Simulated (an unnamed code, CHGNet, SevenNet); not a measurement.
# C axis length of 1T (CdI2-type) PtTe₂: levels of theory against measurement

Reference value: 5.221 Å (measured, temperature not stated, no zero-point or thermal correction; as tabulated in Pelayo et al. (2023), arXiv:2312.15371).

What do CHGNet 0.3.0, SevenNet-0, SevenNet-l3i5, LDA, PBE, PBEsol, PBE-D3(BJ), PBE-D4, rVV10, HSE06, PBE0 give, and how far is each from the reference?


| level (code) | value (Å) | difference (%) |
|---|---|---|
| CHGNet 0.3.0 (CHGNet) | 5.727 | +9.69 |
| SevenNet-0 (SevenNet) | 5.493 | +5.21 |
| SevenNet-l3i5 (SevenNet) | 5.391 | +3.26 |
| LDA (unnamed code) | 5.094 | -2.43 |
| PBE (unnamed code) | 5.381 | +3.06 |
| PBEsol (unnamed code) | 5.140 | -1.55 |
| PBE-D3(BJ) (unnamed code) | 5.092 | -2.47 |
| PBE-D4 (unnamed code) | 5.092 | -2.47 |
| rVV10 (unnamed code) | 5.414 | +3.70 |
| HSE06 (unnamed code) | 5.366 | +2.78 |
| PBE0 (unnamed code) | 5.464 | +4.65 |

The reference's temperature isn't stated, so close values are not ranked against it. Off by more than 1.75 % (a bound picked here): CHGNet 0.3.0 (+9.69 %), SevenNet-0 (+5.21 %), SevenNet-l3i5 (+3.26 %), LDA (-2.43 %), PBE (+3.06 %), PBE-D3(BJ) (-2.47 %), PBE-D4 (-2.47 %), rVV10 (+3.70 %), HSE06 (+2.78 %), PBE0 (+4.65 %). HSE06 and PBE0 were run on a 9×9×6 k mesh, against 18×18×12 for LDA, PBE and PBEsol. PtTe₂ is a semimetal, for which hybrids converge slowly with the mesh, so part of their differences, and of the gap between the two, may come from it.

The reference has no zero-point or thermal correction, while the calculations are for a static lattice, so the differences are not the levels' errors alone. A static lattice is as a rule a little smaller than the measured one.  Density-functional levels without +SOC have no spin–orbit coupling. LDA, PBE, PBEsol, HSE06, PBE0: the cell comes from a level without a dispersion term, which matters for the spacing of layers, chains or molecules. Cutoffs and k meshes differ between the levels. The unnamed code's density-functional and Hartree–Fock values are scalar-relativistic unless marked +SOC, with PAW data made under PBE.

Machine-learned potentials (CHGNet 0.3.0, SevenNet-0, SevenNet-l3i5) are trained on DFT data, which may include these solids.

Differences are worked out from the printed values.

The unnamed code is a program for electronic structure.
